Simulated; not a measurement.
The parent structure is a hypothetical zero-pressure crystal of B, built from a prototype and not one of boron's stable icosahedral forms (space group Cmce, No. 64; a = 2.9254 Å, b = 5.3063 Å, c = 3.2489 Å). Axes: x, y, z lie along a, b, c of the conventional cell.

Level of theory: PBEsol (plane waves to 420 eV, PAW, no SOC).

Before the change:

```
Property                            Value
-----------------------------  ----------
Shortest interatomic distance  3.321 bohr
Pressure                          0.0 GPa
```

It is then changed as follows: tensile biaxial strain of 1.82 % in the plane normal to [001], as in epitaxy on a mismatched substrate; the out-of-plane cell vector and the atoms relax.

Task: What does the calculation give for the shortest interatomic distance after the change?

Result: The shortest interatomic distance goes up by 0.047 bohr, from 3.321 bohr to 3.368 bohr.

Task: Predict the new pressure.

Result: The pressure goes from zero to -8.5 GPa.

For a metal this mesh is rough: anisotropic stresses are uncertain by several tenths of a GPa, and small strain energies follow. No symmetry-breaking start was tried, so stability is untested.

The program is a quantum-chemistry and plane-wave code.
